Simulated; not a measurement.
Consider Nb in the bcc (W type) structure (space group Im-3m, No. 229; relaxed with 0.1 eV smearing).

```yaml
crystal:
  lattice:
    - [-1.65574, 1.65574, 1.65574]
    - [1.65574, -1.65574, 1.65574]
    - [1.65574, 1.65574, -1.65574]
  atoms:
    - { symbol: Nb, position: [0.00000, 0.00000, 0.00000] }
```

Cartesian axes are those of the cell as printed.

All numbers come from PBE, no SOC.

Perturbation: the cell is compressed by 1.00 % along z with no lateral relaxation, atoms relaxed at fixed cell.

Question: Predict the stress tensor and what it implies for the stiffness.

Answer: Stress of the strained cell less that of the base (GPa, compression positive):
```
    1.4     0.0     0.0
    0.0     1.4     0.0
    0.0     0.0     2.5
```

Then −Δσ_ii/ε with ε = -0.0100 gives relaxed-ion elastic constants: C33 ≈ 248 GPa, C13 ≈ 136 GPa and C23 ≈ 136 GPa.

No phonon test of stability was made. The final runs are not spin-polarised.
